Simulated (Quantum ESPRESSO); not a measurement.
Refining one setting for AsS₂ (P2_1, 24 atoms in the cell)

AsS₂ has the monoclinic space group P2₁ (No. 4), Pearson symbol mP24. Cell: a = 7.338 Å, b = 10.260 Å, c = 8.092 Å, α = γ = 90.00°, β = 106.51°. As1 on 2a is surrounded by 3 S at 2.240–2.318 Å (trigonal pyramidal). As2 on 2a is coordinated by 3 S at 2.255–2.319 Å (trigonal pyramidal). As3 on 2a sees 3 S at 2.264–2.310 Å (trigonal pyramidal). As4 on 2a is coordinated by 3 S at 2.236–2.330 Å (trigonal pyramidal). S1 on 2a is coordinated by 1 S at 2.039 Å and 1 As at 2.315 Å (bent). S2 on 2a is coordinated by 1 S at 2.039 Å and 1 As at 2.330 Å (bent). S3 on 2a has 1 S at 2.039 Å and 1 As at 2.309 Å (bent). S4 on 2a sees 1 S at 2.039 Å and 1 As at 2.318 Å (bent). 4 further independent sites are not listed. (Neighbours: up to the widest gap in distance over summed covalent radii, below 1.35, at either atom.)

Level of theory: LDA (PZ), GBRV 1.5 ultrasoft (LDA) pseudopotentials (plane waves; Quantum ESPRESSO).

The starting cell comes from a database of computed structures (which also holds hypothetical and non-ambient phases and stackings), without a prior relaxation at this level.

Held fixed: occupations = smearing; smearing = fermi-dirac; degauss = 0.00147 Ry; potentials = {As: as_lda_v1.uspp.F.UPF, S: s_lda_v1.4.uspp.F.UPF}; K_POINTS = automatic 2 2 2 0 0 0; conv_thr = 1e-09 Ry. Moved along with it: ecutrho.

ΔF is the free energy per atom less that of the last row (40 Ry).

The series runs over ecutwfc = 16 Ry; 20 Ry; 24 Ry; 28 Ry; 32 Ry; 40 Ry.

Question: From which setting on does the pressure stay within 0.05 GPa of the last one?

Answer: From ecutwfc = 32 Ry on; the one before it is off by 0.12 GPa. Only the last setting checks this, so the series should go further.

Question: From which setting on does the energy stay within 5 meV/atom of the last one?

Answer: From ecutwfc = 28 Ry on; the one before it is off by 17 meV/atom.

```
ecutwfc  ΔF (meV/atom)  pressure (GPa)  largest force (eV/Å)  gap on the mesh (eV)  plane waves  iterations
-------  -------------  --------------  --------------------  --------------------  -----------  ----------
16 Ry            205.1           -5.07                 0.358                 1.205         4282          13
20 Ry             64.1           -3.38                 0.291                 1.186         5984          13
24 Ry             16.7           -2.31                 0.276                 1.174         7848          13
28 Ry              4.2           -1.91                 0.264                 1.171         9884          13
32 Ry             1.46           -1.81                 0.263                 1.170        12065          14
40 Ry             0.00           -1.79                 0.259                 1.170        16864          16
```

The gap is read on the k-point mesh of the run and can differ from the gap over the whole zone at this level.
